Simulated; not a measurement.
Band offsets of GaP less AlP at a (111) junction, both in the zinc blende type on the lattice of AlP, plain interfaces, from a 8/10 superlattice relaxed at PBE. Every level ran on that geometry; hybrids on coarser meshes.

Values marked by level come from PBE (plane waves to 420 eV, PAW); HSE06 (plane waves to 420 eV, PAW); HSE06 with spin-orbit coupling (plane waves to 420 eV, PAW). Geometries and values that name no level are of the first. Values not marked SOC have no spin–orbit coupling; PBE gaps are too small against experiment. Its k-point mesh 9×9×1, Fermi–Dirac width 0.01 eV. HSE06 ran on meshes of its own (6×6×2, 6×6×1); its edges and gaps are taken over the mesh and over extra points off it, mostly where PBE has its edges.

| level | valence offset (eV) | conduction offset (eV) | alignment |
|---|---|---|---|
| PBE | +0.48 | +0.42 | type II |
| HSE06 edges, PBE line-up | … | … | … |
| HSE06 | … | … | – |
| HSE06+SOC | … | … | … |

Q: Complete the blanks.

A: 
- HSE06 edges, PBE line-up, valence offset (eV): +0.53
- HSE06 edges, PBE line-up, conduction offset (eV): +0.56
- HSE06 edges, PBE line-up, alignment: type II
- HSE06, valence offset (eV): +0.53
- HSE06, conduction offset (eV): +0.56
- HSE06+SOC, valence offset (eV): +0.53
- HSE06+SOC, conduction offset (eV): +0.56
- HSE06+SOC, alignment: type II

Against the last row, PBE's valence offset differs by -0.05 eV and its conduction offset by -0.14 eV (PBE less that row).
